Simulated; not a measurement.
A structure of cubic KTaO3 (0 0 1) on germanium (0 0 1) (film strained to the substrate, started from cuts of the bulks and a machine-learned relaxation; slabs Ge12 and K3O7Ta2, which can lie off the formulas) off equilibrium:

```yaml
crystal:
  lattice:
    - [4.07294, 0.00000, 0.08101]
    - [0.00000, 4.07294, 0.01169]
    - [0.91121, 1.10145, 28.96089]
  atoms:
    - { symbol: Ge, position: [0.17505, 0.97882, 0.09085] }
    - { symbol: Ge, position: [0.73789, 0.99332, 0.03203] }
    - { symbol: Ge, position: [0.52877, 0.45269, 0.18892] }
    - { symbol: Ge, position: [0.05226, 0.46530, 0.13885] }
    - { symbol: Ge, position: [0.97031, 0.92890, 0.28836] }
    - { symbol: Ge, position: [0.48775, 0.93893, 0.23843] }
    - { symbol: Ge, position: [0.46129, 0.41302, 0.38778] }
    - { symbol: Ge, position: [0.97578, 0.41513, 0.33811] }
    - { symbol: Ge, position: [0.94796, 0.93222, 0.48787] }
    - { symbol: Ge, position: [0.46195, 0.89977, 0.43719] }
    - { symbol: Ge, position: [0.44311, 0.05853, 0.55688] }
    - { symbol: Ge, position: [0.95817, 0.44438, 0.54535] }
    - { symbol: K, position: [0.44677, 0.60077, 0.67711] }
    - { symbol: O, position: [0.94236, 0.09738, 0.68662] }
    - { symbol: K, position: [0.38859, 0.55857, 0.82145] }
    - { symbol: Ta, position: [0.91811, 0.07978, 0.74977] }
    - { symbol: O, position: [0.41649, 0.07736, 0.75662] }
    - { symbol: O, position: [0.91599, 0.57678, 0.75664] }
    - { symbol: O, position: [0.88997, 0.05348, 0.83000] }
    - { symbol: K, position: [0.32344, 0.51497, 0.96264] }
    - { symbol: Ta, position: [0.85160, 0.03713, 0.89410] }
    - { symbol: O, position: [0.36645, 0.03210, 0.89930] }
    - { symbol: O, position: [0.86283, 0.53152, 0.89933] }
    - { symbol: O, position: [0.84079, 0.01020, 0.97159] }
```

Calculation: PBE (plane waves to 420 eV, PAW). No spin–orbit coupling; the runs are not spin-polarised. Its k-point mesh 6×6×1, Fermi–Dirac width 0.05 eV.

Q: What forces act on the atoms (eV/Å, in the order given), and what is the pressure?

A: 
```
atom      Fx      Fy      Fz
----  ------  ------  ------
Ge1    0.155   0.041  -1.114
Ge2    0.058  -0.046   0.852
Ge3   -0.043   0.007   0.044
Ge4    0.112  -0.010  -0.020
Ge5    0.068  -0.027   0.013
Ge6    0.208   0.033   0.056
Ge7   -0.023  -0.111  -0.045
Ge8    0.039   0.099  -0.042
Ge9   -0.132  -0.157   0.088
Ge10  -0.023   0.165   0.052
Ge11   0.226   0.316   0.207
Ge12  -0.204  -0.311  -0.282
K13   -0.006  -0.014   0.154
O14    0.000  -0.006  -0.026
K15   -0.003  -0.007   0.031
Ta16   0.002   0.000  -0.139
O17   -0.004  -0.008  -0.074
O18   -0.001  -0.004  -0.069
O19   -0.085   0.006   0.678
K20   -0.024  -0.005  -0.053
Ta21   0.044   0.011  -1.380
O22   -0.105  -0.004   0.275
O23   -0.005   0.005   0.286
O24   -0.255   0.026   0.511
```

Pressure: -1.14 GPa.
